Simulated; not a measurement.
# BaTiO3, response to strain

Consider BaTiO₃ (space group P4mm, No. 99; a = 3.9722 Å, c = 4.1130 Å). Axes: x, y, z lie along a, b, c of the conventional cell.

Strains are applied to the cell and any free atomic positions relax.

Levels (PAW): r2SCAN (500 eV, no SOC); HSE06 (420 eV, no SOC).

Band gaps by level, all at the geometries relaxed with r2SCAN:

```
case                             r2SCAN    HSE06
------------------------------  -------  -------
base                            2.23 eV  3.31 eV
uniaxial strain ε_xx = +0.86 %  2.21 eV  3.29 eV
tensor shear ε_yz = +1.57 %     2.45 eV  3.53 eV
```

Single points use the geometry relaxed with r2SCAN. HSE06 was sampled on its mesh, a few special points and the semilocal edge points, so its gap is an upper bound. The tetragonal phase is the room-temperature one, held here by symmetry in static calculations; at low temperature BaTiO₃ is rhombohedral. The shear lowers the symmetry to Pm and lets Ti also move off-centre along y, so its gap change includes this turn of the polar displacement and isn't the effect of the cell's shape alone. The final runs are not spin-polarised.
